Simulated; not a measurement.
**(InAs)9/(CdS)1 wurtzite (10-10) superlattice on CdS (InAs held in this type, which need not be the stable form)**

A (10-10) superlattice of 9 layers of InAs and 1 of CdS (both in the wurtzite type), in-plane lattice that of CdS; the cell holds In18As18Cd2S2 (InAs held in this type, which need not be the stable form).

Method: PBE (plane waves to 420 eV, PAW). Spin–orbit coupling is left out; PBE gaps are too small against experiment. Its k-point mesh 7×5×1, Fermi–Dirac width 0.01 eV.

- period: 38.84 Å
- in-plane lattice vector: 4.196 Å
- strain of bulk InAs held on this lattice, in plane and along the normal: -3.92 and -4.78 %, then +3.46 %
- PBE gap of the superlattice over the mesh and listed points off it: under 0.05 eV, a closing that PBE's small gaps can cause

```xyz
40
Lattice="4.1965 0.0000 0.0000 0.0000 6.8289 0.0000 0.0000 0.0000 38.8439" Properties=species:S:1:pos:R:3 pbc="T T T"
In     0.0000     0.0245     0.0656
As     0.0000     2.6222    -0.1159
In     2.0982     3.3403     1.2804
As     2.0982     5.9649     1.3749
In     2.0982    -0.0428     3.9170
As     2.0982     2.5713     3.8237
In     0.0000     3.3733     5.1837
As     0.0000     5.9869     5.2918
In     0.0000    -0.0414     7.8358
As     0.0000     2.5725     7.7215
In     2.0982     3.3756     9.0859
As     2.0982     5.9889     9.2092
In     2.0982    -0.0405    11.7522
As     2.0982     2.5729    11.6252
In     0.0000     3.3753    12.9921
As     0.0000     5.9885    13.1233
In     0.0000    -0.0396    15.6649
As     0.0000     2.5736    15.5327
In     2.0982     3.3748    16.9016
As     2.0982     5.9880    17.0339
In     2.0982    -0.0391    19.5745
As     2.0982     2.5740    19.4433
In     0.0000     3.3739    20.8143
As     0.0000     5.9874    20.9414
In     0.0000    -0.0389    23.4806
As     0.0000     2.5745    23.3573
In     2.0982     3.3730    24.7308
As     2.0982     5.9869    24.8450
In     2.0982    -0.0412    27.3829
As     2.0982     2.5725    27.2748
In     0.0000     3.3716    28.6495
As     0.0000     5.9857    28.7428
In     0.0000    -0.0742    31.2861
As     0.0000     2.5504    31.1916
In     2.0982     3.4390    32.5009
As     2.0982     6.0366    32.6825
Cd     2.0982     0.1214    35.1538
S      2.0982     2.7046    34.9759
Cd     0.0000     3.5359    36.2567
S      0.0000     6.1190    36.4345
```
